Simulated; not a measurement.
A periodic cell of Ru (hcp) whose third vector is tilted, so that it holds one planar fault; atoms relaxed along the normal.

```xyz
12
Lattice="2.7218 0.0000 0.0000 0.0000 4.2941 0.0000 1.8145 0.0000 14.1426" Properties=species:S:1:pos:R:3 pbc="T T T"
Ru     1.3609     0.0000     2.0805
Ru     1.3609     2.1471     0.5113
Ru     0.0000     0.0000    13.6313
Ru     0.0000     2.1471     2.7887
Ru     1.3609     0.0000     6.6969
Ru     1.3609     2.1471     5.1377
Ru     0.0000     0.0000     4.3553
Ru     0.0000     2.1471     7.4458
Ru     1.3609     0.0000    11.3539
Ru     1.3609     2.1471     9.7873
Ru     0.0000     0.0000     9.0050
Ru     0.0000     2.1471    12.0621
```

k-points: Γ-centred 15×9×3 mesh; occupations: Fermi-Dirac, 0.10 eV; spin polarisation not allowed. Scalar-relativistic, no spin-orbit coupling.

Problem. By how much is the crystal slipped, and what fault energy does PBE give against the unslipped cell?

Solution. On the prismatic {10-10} plane the upper crystal moved by 8/12 of 1/3<11-20>, a shift of (1.81, 0.00) Å; the fault energy is 2520 mJ/m² at the held height of the stack.
